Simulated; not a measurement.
Cell and atoms of amorphous Zr$_{24}$O$_{36}$:

```
CELL_PARAMETERS angstrom
      9.11211     0.00000     0.00000
      0.00000     9.11211     0.00000
      0.00000     0.00000     9.11211
ATOMIC_POSITIONS crystal
  Zr 0.11750 0.75845 0.78743
  Zr 0.77158 0.84261 0.58173
  Zr 0.54561 0.28437 0.42914
  Zr 0.47759 0.67604 0.76336
  Zr 0.62092 0.00485 0.19788
  Zr 0.96435 0.91192 0.08581
  Zr 0.30487 0.80462 0.13349
  Zr 0.63655 0.33246 0.76473
  Zr 0.09155 0.82202 0.44639
  Zr 0.25663 0.31758 0.64841
  Zr 0.34344 0.11233 0.88027
  Zr 0.79412 0.59945 0.94676
  Zr 0.68351 0.69165 0.30728
  Zr 0.19771 0.45974 0.95929
  Zr 0.69246 0.98492 0.87180
  Zr 0.99422 0.52186 0.24296
  Zr 0.42542 0.95261 0.55645
  Zr 0.88787 0.19327 0.39812
  Zr 0.56897 0.37123 0.10633
  Zr 0.26956 0.17588 0.24000
  Zr 0.94094 0.47987 0.57870
  Zr 0.01640 0.07841 0.74295
  Zr 0.34906 0.57976 0.43754
  Zr 0.87188 0.22969 0.04874
  O  0.55321 0.74826 0.52369
  O  0.13163 0.96683 0.24115
  O  0.51163 0.78122 0.18523
  O  0.97929 0.43925 0.01439
  O  0.14935 0.94709 0.92259
  O  0.46509 0.92162 0.79928
  O  0.48740 0.19044 0.64028
  O  0.74391 0.31654 0.53895
  O  0.33156 0.31611 0.07255
  O  0.80547 0.48743 0.75630
  O  0.96138 0.71686 0.62028
  O  0.14003 0.50741 0.73819
  O  0.52676 0.49759 0.31357
  O  0.92914 0.74777 0.28636
  O  0.55487 0.19255 0.93418
  O  0.81041 0.18276 0.81660
  O  0.76405 0.53261 0.16348
  O  0.45449 0.48095 0.62527
  O  0.30947 0.68020 0.92109
  O  0.74464 0.83530 0.06205
  O  0.44627 0.07706 0.36812
  O  0.30542 0.79605 0.36456
  O  0.37992 0.02333 0.09569
  O  0.11471 0.57453 0.43771
  O  0.03479 0.26741 0.57663
  O  0.94115 0.99671 0.51993
  O  0.13817 0.23895 0.86648
  O  0.99086 0.70941 0.96863
  O  0.55876 0.51622 0.91507
  O  0.04148 0.26520 0.23391
  O  0.21113 0.58717 0.16940
  O  0.70999 0.24299 0.24178
  O  0.31027 0.33348 0.41422
  O  0.24366 0.07662 0.65931
  O  0.28865 0.75010 0.62689
  O  0.69065 0.75159 0.78992
```

All values below come from PBE, scalar-relativistic without spin-orbit coupling (plane waves to 420 eV, PAW). Neutral PBE cell, which sets pressure and energy at the relaxed geometry: sampling: a 2×2×2 Γ-centred mesh (the relaxation itself used a single k-point); Fermi-Dirac width 0.1 eV; no spin polarisation. The usual formal charges leave 24 electrons over, so the level spacing at the Fermi energy parts defect or band states and needn't be the band gap.

A CHGNet melt-quench gave the starting glass, which DFT then relaxed. O atoms were pushed apart under 1.9 Å during the dynamics, to hinder bonds among them. The hot cell started wider than the set density and was brought back towards it in steps. It is the lowest in DFT energy of 2 quenches. It is a model cell: composition and starting density were chosen by hand, and all elements were melted together. No dispersion term was used. Its density started from a set value of 6.02 and ended at 6.07 g/cm³. The simulated quench (nominally 240 K/ps over its main leg) is rapid and tends to freeze in more defects than a deposited or slowly cooled glass has. A cell of this size samples the disorder only roughly. The volume was free in the relaxation, at fixed shape.

Question: Give the pressure, the energy against reference phases and the spacing of the highest filled and lowest empty levels.

Answer: 
```json
{
  "Pressure on a 2×2×2 Γ-centred mesh": "0.03 GPa",
  "Largest force and stress component on that mesh (the relaxation ran on one k-point at (1/4, 1/4, 1/4))": "0.11 eV/Å and 3.3 GPa",
  "Energy relative to monoclinic ZrO2 + Zr3O (R-3c) (lowest mix at this level among the phases computed, not always the ambient ones)": "0.207 eV/atom",
  "Level spacing at the Fermi energy on a 2×2×2 Γ-centred mesh (PBE)": "within the smearing (under twice its width)"
}
```

Question: At PBE and the zone centre, how localised are the states just below and above the Fermi level (participation number: the atoms over which a state spreads)?

Answer: The highest filled state is spread over 20.1 atoms' worth, largest on Zr21, with weights by element (charge in smoothed Voronoi cells) Zr 0.72, O 0.28. The lowest empty state is spread over 27.5 atoms' worth, largest on Zr13, with weights by element (charge in smoothed Voronoi cells) Zr 0.70, O 0.30.

The spare electrons fill defect levels or the bottom of the conduction band, and the levels at the Fermi energy are partly filled.

Cut-offs for bonds: Zr-Zr 3.41 Å, Zr-O 2.80 Å, O-O 1.58 Å. Two cations that share two anions don't count as bonded, nor two that share one unless they lie closer than Zr-Zr 3.32 Å.

A PBE run started with 1 μB on atoms that lack a bond or may hold spare charge lost its moments; other starts weren't tried.
